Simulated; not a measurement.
A structure of (SiC)1/(GaN)5 zinc blende (110) superlattice on GaN (GaN held in this type, which need not be the stable form) off equilibrium:

```xyz
12
Lattice="3.2163 0.0000 0.0000 0.0000 4.5485 0.0000 0.0000 0.0000 9.5469" Properties=species:S:1:pos:R:3 pbc="T T T"
Si     0.0000     0.0000     0.0000
C      1.6082     1.1371     0.0000
Ga     1.6082     2.2743     1.5571
N      0.0000     3.4114     1.5571
Ga     0.0000     0.0000     3.1653
N      1.6082     1.1371     3.1653
Ga     1.6082     2.2743     4.7734
N      0.0000     3.4114     4.7734
Ga     0.0000     0.0000     6.3816
N      1.6082     1.1371     6.3816
Ga     1.6082     2.2743     7.9898
N      0.0000     3.4114     7.9898
```

The numbers are results of PBE (plane waves to 420 eV, PAW), not measurements. No spin–orbit coupling. Its k-point mesh 7×5×3, Fermi–Dirac width 0.01 eV.

### Question
What forces act on the atoms (eV/Å, in the order given), and what is the pressure?

### Answer
| atom | Fx | Fy | Fz |
|---|---|---|---|
| Si1 | 0.000 | 0.121 | 0.000 |
| C2 | 0.000 | -3.347 | 0.000 |
| Ga3 | 0.000 | -0.154 | 0.498 |
| N4 | 0.000 | 1.395 | -1.292 |
| Ga5 | 0.000 | 0.334 | 0.140 |
| N6 | 0.000 | 0.146 | 0.328 |
| Ga7 | 0.000 | -0.227 | 0.000 |
| N8 | 0.000 | 0.010 | 0.000 |
| Ga9 | 0.000 | 0.334 | -0.140 |
| N10 | 0.000 | 0.146 | -0.328 |
| Ga11 | 0.000 | -0.154 | -0.498 |
| N12 | 0.000 | 1.395 | 1.292 |

Pressure: -1.78 GPa.
